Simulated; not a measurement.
Perfect supercell of wurtzite AlN. All values below come from PBE, PAW (plane waves to 420 eV). The band table is for the one irreducible k-point of the shifted mesh, which isn't Γ, where AlN has its band edges, so the separation of filled and empty bands there is larger than the band gap.

Input:

Input:
```yaml
crystal:
  lattice:
    - [3.13025423, 0.0, 0.0]
    - [0.0, 5.42175936, 0.0]
    - [0.0, 0.0, 5.0181614]
  atoms:
    - { symbol: Al, position: [0.0, 0.3333333, 0.9972324] }
    - { symbol: Al, position: [0.0, 0.6666667, 0.4972324] }
    - { symbol: Al, position: [0.5, 0.1666667, 0.4972324] }
    - { symbol: Al, position: [0.5, 0.8333333, 0.9972324] }
    - { symbol: N, position: [0.0, 0.3333333, 0.3787676] }
    - { symbol: N, position: [0.0, 0.6666667, 0.8787676] }
    - { symbol: N, position: [0.5, 0.1666667, 0.8787676] }
    - { symbol: N, position: [0.5, 0.8333333, 0.3787676] }
  supercell: [3, 2, 2]
basis:
  ecutwfc: 420
  ecutrho_ratio: 4
  xc_grid: 2
kpoints:
  mp_grid: { grid: [2, 2, 2], shift: [0.5, 0.5, 0.5] }
hamiltonian:
  xc: pbe
  dispersion: none
  pseudopotentials: { kind: paw }
scf:
  n_extra_bands: 15
  occupations: { method: fermi_dirac, width: 0.01 }
checkpoint:
  read: host.run
  write: host.mesh.run
  write_every: 1000
  write_wavefunctions: false
output:
  forces: true
  eigenvalues: true
  eigenstates:
    kpoints:
      - [0.0, 0.0, 0.0]
    e_range: [-5.0, 5.0]
    localisation: true
```

Program output, shortened and rounded:

```
WARN dft: RAYON_NUM_THREADS=4 ignored (pool sized by the plan → 4); use --threads N
Pseudopotentials: kind: paw
Pseudopotential: Al, paw, valence charge 3
Pseudopotential: N, paw, valence charge 5
Functional definition: PBE
Crystal: 96 atoms, lattice volume = 1021.988 Å³
Basis set: ecut = 420 eV, 19919 PW (Γ), exchange–correlation on 128×150×144 points (8 copies of the dense FFT grid, shifted against one another)
Bands: 207, of which v1, the nominal top of the filled ones, is band 192 counted from 1 (191 counted from 0)
Symmetry: 96 space group operations
Space group: P63mc (ITA 186), of the structure as read, at distance tolerance 1.0e-4 Å
k-points: 1 of 8 (time reversal used)
Initial density: read from a saved state, or passed on in memory by an earlier SCF of this step, an earlier step, the calling program or the single point that …
Stability of the state it starts from, as read at its close in the unpolarized treatment …
Initial wavefunctions: pseudopotential atomic-orbital guess
Eigensolver: davidson
Functional: x = pbe(κ = 0.804, μ = 0.219515), c = pbe(β = 0.066725)
iter 1 solved again at ethr=2.58e-8 eV; its pass at ethr=3.10e-3 eV (dr2=9.89e-5 eV) is discarded
SCF iter   1: F=—  HF=-44364.199706 eV  |F-HF|=—  |Δ(HF+E_count)|=         —  Δρ=2.15e-6  dr2=2.30e-8  ethr=2.58e-8  ⟨swp⟩=4.0  Hψ=1652  notcnv=0
all-band conjugate gradients solve this SCF's bands
preconditioner: auto → Resta (q_TF=auto, 2.318 Å⁻¹)
SCF iter   2: F=-44364.199706 eV  HF=-44364.199706 eV  |F-HF|=3.04e-9  |Δ(HF+E_count)|=   6.90e-8  Δρ=1.06e-6  dr2=4.43e-9  ethr=5.99e-12  ⟨swp⟩=6.0  Hψ=713  notcnv=0
SCF 1 converged in 2 iterations: F = -44364.199706 eV  dr2 = 4.43e-9
NSCF: frozen V_eff on 1 k-points
SCF converged after 2 iterations
Stability not checked: this state was not tested for a lower state beside it, because too few of the mixer's solves of this state at the end of the SCF gave a …
Free energy (F): -44364.199706 eV
Harris-Foulkes:  -44364.199706 eV  (|F-HF|=3.04e-9)
Internal energy: -44364.199706 eV  (E = F + TS)
E sigma→0 (E₀):  -44364.199706 eV
Fermi energy:    9.245757 eV
--- Per-component energies (eV) ---
  E_band       = 668.222615
  E_kinetic    = 7615.523532
  E_local      = -10838.671738  (includes V_loc(G=0)·N_el)
  E_nonlocal   = 2652.101017
  E_hartree    = 3759.366029
  E_xc         = -4877.973332
  E_vxc        = -5169.082962  (∫ρ·V_xc dr)
  E_paw        = -28561.571782  (= ΣΔE_a)
  E_vpaw       = -1110.387030  (= ΣTr[D̂ρ^β])
  E_aug_tail   = 0.004689  (compensation charges beyond the density's cutoff)
  E_ewald      = -14112.978120
  E_smearing   = -0.000000  (= −TS)
  E_closure    = -0.000000  (closes the sum)
  Σ components = -44364.199706   (vs F -44364.199706, Δ=0.00e0)
  [band-id]    e_kinetic+e_local+e_nonlocal+2·e_hartree+e_vxc+e_vpaw+e_augmentation_tail = 668.219566   (vs E_band 668.222615, Δ=-3.05e-3)
--- Forces (eV/Å), atoms counted from 1 ---
  atom   1  Al    -0.00000000     0.00048622     0.00025747
  atom   2  Al    -0.00000000    -0.00048622     0.00025747
  atom   3  Al    -0.00000000    -0.00048622     0.00025747
  atom   4  Al    -0.00000000     0.00048622     0.00025747
  atom   5  N      0.00000000     0.00064316    -0.00024801
  atom   6  N      0.00000000    -0.00064316    -0.00024801
  atom   7  N     -0.00000000    -0.00064316    -0.00024801
  atom   8  N      0.00000000     0.00064316    -0.00024801
  atom   9  Al    -0.00000000     0.00048622     0.00025747
  atom  10  Al    -0.00000000    -0.00048622     0.00025747
  atom  11  Al    -0.00000000    -0.00048622     0.00025747
  atom  12  Al    -0.00000000     0.00048622     0.00025747
  atom  13  N      0.00000000     0.00064316    -0.00024801
  atom  14  N      0.00000000    -0.00064316    -0.00024801
  atom  15  N     -0.00000000    -0.00064316    -0.00024801
  atom  16  N      0.00000000     0.00064316    -0.00024801
  atom  17  Al    -0.00000000     0.00048622     0.00025747
  atom  18  Al    -0.00000000    -0.00048622     0.00025747
  atom  19  Al    -0.00000000    -0.00048622     0.00025747
  atom  20  Al    -0.00000000     0.00048622     0.00025747
  atom  21  N      0.00000000     0.00064316    -0.00024801
  atom  22  N     -0.00000000    -0.00064316    -0.00024801
  atom  23  N      0.00000000    -0.00064316    -0.00024801
  atom  24  N     -0.00000000     0.00064316    -0.00024801
  atom  25  Al    -0.00000000     0.00048622     0.00025747
  atom  26  Al    -0.00000000    -0.00048622     0.00025747
  atom  27  Al    -0.00000000    -0.00048622     0.00025747
  atom  28  Al     0.00000000     0.00048622     0.00025747
  atom  29  N     -0.00000000     0.00064316    -0.00024801
  atom  30  N     -0.00000000    -0.00064316    -0.00024801
  atom  31  N     -0.00000000    -0.00064316    -0.00024801
  atom  32  N     -0.00000000     0.00064316    -0.00024801
  atom  33  Al    -0.00000000     0.00048622     0.00025747
  atom  34  Al    -0.00000000    -0.00048622     0.00025747
  atom  35  Al     0.00000000    -0.00048622     0.00025747
  atom  36  Al     0.00000000     0.00048622     0.00025747
  atom  37  N     -0.00000000     0.00064316    -0.00024801
  atom  38  N      0.00000000    -0.00064316    -0.00024801
  atom  39  N      0.00000000    -0.00064316    -0.00024801
  atom  40  N     -0.00000000     0.00064316    -0.00024801
  atom  41  Al    -0.00000000     0.00048622     0.00025747
  atom  42  Al     0.00000000    -0.00048622     0.00025747
  atom  43  Al     0.00000000    -0.00048622     0.00025747
  atom  44  Al     0.00000000     0.00048622     0.00025747
  atom  45  N     -0.00000000     0.00064316    -0.00024801
  atom  46  N      0.00000000    -0.00064316    -0.00024801
  atom  47  N      0.00000000    -0.00064316    -0.00024801
  atom  48  N     -0.00000000     0.00064316    -0.00024801
  atom  49  Al    -0.00000000     0.00048622     0.00025747
  atom  50  Al    -0.00000000    -0.00048622     0.00025747
  atom  51  Al     0.00000000    -0.00048622     0.00025747
  atom  52  Al     0.00000000     0.00048622     0.00025747
  atom  53  N     -0.00000000     0.00064316    -0.00024801
  atom  54  N      0.00000000    -0.00064316    -0.00024801
  atom  55  N      0.00000000    -0.00064316    -0.00024801
  atom  56  N     -0.00000000     0.00064316    -0.00024801
  atom  57  Al    -0.00000000     0.00048622     0.00025747
  atom  58  Al     0.00000000    -0.00048622     0.00025747
  atom  59  Al     0.00000000    -0.00048622     0.00025747
  atom  60  Al     0.00000000     0.00048622     0.00025747
  atom  61  N     -0.00000000     0.00064316    -0.00024801
  atom  62  N      0.00000000    -0.00064316    -0.00024801
  atom  63  N      0.00000000    -0.00064316    -0.00024801
  atom  64  N     -0.00000000     0.00064316    -0.00024801
  atom  65  Al     0.00000000     0.00048622     0.00025747
  atom  66  Al     0.00000000    -0.00048622     0.00025747
  atom  67  Al     0.00000000    -0.00048622     0.00025747
  atom  68  Al     0.00000000     0.00048622     0.00025747
  atom  69  N     -0.00000000     0.00064316    -0.00024801
  atom  70  N     -0.00000000    -0.00064316    -0.00024801
  atom  71  N      0.00000000    -0.00064316    -0.00024801
  atom  72  N      0.00000000     0.00064316    -0.00024801
  atom  73  Al     0.00000000     0.00048622     0.00025747
  atom  74  Al     0.00000000    -0.00048622     0.00025747
  atom  75  Al     0.00000000    -0.00048622     0.00025747
  atom  76  Al     0.00000000     0.00048622     0.00025747
  atom  77  N      0.00000000     0.00064316    -0.00024801
  atom  78  N     -0.00000000    -0.00064316    -0.00024801
  atom  79  N      0.00000000    -0.00064316    -0.00024801
  atom  80  N     -0.00000000     0.00064316    -0.00024801
  atom  81  Al     0.00000000     0.00048622     0.00025747
  atom  82  Al     0.00000000    -0.00048622     0.00025747
  atom  83  Al     0.00000000    -0.00048622     0.00025747
  atom  84  Al     0.00000000     0.00048622     0.00025747
  atom  85  N     -0.00000000     0.00064316    -0.00024801
  atom  86  N      0.00000000    -0.00064316    -0.00024801
  atom  87  N     -0.00000000    -0.00064316    -0.00024801
  atom  88  N      0.00000000     0.00064316    -0.00024801
  atom  89  Al     0.00000000     0.00048622     0.00025747
  atom  90  Al     0.00000000    -0.00048622     0.00025747
  atom  91  Al    -0.00000000    -0.00048622     0.00025747
  atom  92  Al    -0.00000000     0.00048622     0.00025747
  atom  93  N      0.00000000     0.00064316    -0.00024801
  atom  94  N      0.00000000    -0.00064316    -0.00024801
  atom  95  N      0.00000000    -0.00064316    -0.00024801
  atom  96  N      0.00000000     0.00064316    -0.00024801
  max |Σ_I F_I| component: 4.54e-4 eV/Å
--- Band table (eV) ---
  k-point 0: bands = [bands 181 to 202 of 207] ["6.2318", "6.2798", "6.2812", "6.3055", "6.4045", "6.4271", "6.4386", "6.4640", "6.5812", "6.6399", "6.6822", "6.7509", "11.7406", "12.0960", "12.1996", "12.2474", "12.3945", "12.4440", "12.5007", "12.5637", "12.5841", "12.7355"]
```
